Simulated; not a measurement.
Data:

End structure of a constructed model of the (111) surface of fcc Ir, (√3x√3)R30° layer of Si, one a cell, on the site that continues the host's stacking (bottom of the slab: a bare face, its two planes held):

```
CELL_PARAMETERS angstrom
      4.10580     2.37048     0.00000
     -4.10580     2.37048     0.00000
      0.00000     0.00000    29.50000
ATOMIC_POSITIONS crystal
  Ir 0.00000 0.66667 0.27476
  Ir 0.33333 0.33333 0.27476
  Ir 0.66667 0.00000 0.27476
  Ir 0.00000 0.33333 0.35052
  Ir 0.33333 0.00000 0.35052
  Ir 0.66667 0.66667 0.35052
  Ir 0.00000 0.99931 0.42555
  Ir 0.33264 0.66667 0.42555
  Ir 0.66736 0.33402 0.42555
  Ir 0.00000 0.66667 0.50143
  Ir 0.33333 0.33333 0.50189
  Ir 0.66667 0.00000 0.50189
  Ir 0.00000 0.33667 0.57683
  Ir 0.33000 0.99666 0.57683
  Ir 0.67000 0.66667 0.57683
  Ir 0.00000 0.99923 0.65328
  Ir 0.33256 0.66667 0.65328
  Ir 0.66744 0.33410 0.65328
  Si 0.00000 0.66667 0.71398
```

Slab: 19 atoms, 13.3 Å thick at the start with caps and adatoms (thin: gaps and levels are the slab's own); k 9x9x1, smearing 0.1 eV, dipole-corrected; 6 atoms held, the rest relaxed; held to the start's symmetry, so lower structures may exist; no spin, no spin-orbit, no U. It is one candidate, not shown to be the stable structure of the face.

Problem. What is the computed work function of the top face (PBE run with an electronic-structure code)?

Solution. 4.99 eV
